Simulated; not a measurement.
System: GaSe (P-6m2, No. 187). Method: HSE06 (PAW).

Run with plane-wave cutoff 460 eV, 9×9×2 k mesh (along the axes of the cell as run), Fermi–Dirac smearing 0.01 eV, scalar-relativistic PAW data made under PBE.

Cell (relaxed with PBEsol):

```cif
data_Ga4Se4
_chemical_formula_sum 'Ga4 Se4'
_space_group_name_H-M_alt 'P-6m2'
_space_group_IT_number 187
_space_group_name_Hall 'P -6 2'
_cell_length_a 3.74687
_cell_length_b 3.74687
_cell_length_c 16.34031
_cell_angle_alpha 90.000
_cell_angle_beta 90.000
_cell_angle_gamma 120.000
loop_
_atom_site_label
_atom_site_type_symbol
_atom_site_symmetry_multiplicity
_atom_site_Wyckoff_symbol
_atom_site_fract_x
_atom_site_fract_y
_atom_site_fract_z
_atom_site_occupancy
Ga1 Ga 2 g 0.00000 0.00000 0.07443 1
Ga2 Ga 2 i 0.66667 0.33333 0.42557 1
Se1 Se 2 i 0.66667 0.33333 0.14615 1
Se2 Se 2 h 0.33333 0.66667 0.35384 1
```

Question: Predict the band gap.

Answer: 
- band gap: 2.03 eV (on the SCF k mesh)

Note: cell and atoms aren't relaxed at this level (largest force component 0.19 eV/Å, pressure 1.0 GPa); the cell has widely spaced layers and the level no dispersion term, so their spacing and the moduli can rest on weak binding.

Spin–orbit coupling is not included.

Cost on a shared machine: very roughly 29 core-minutes.
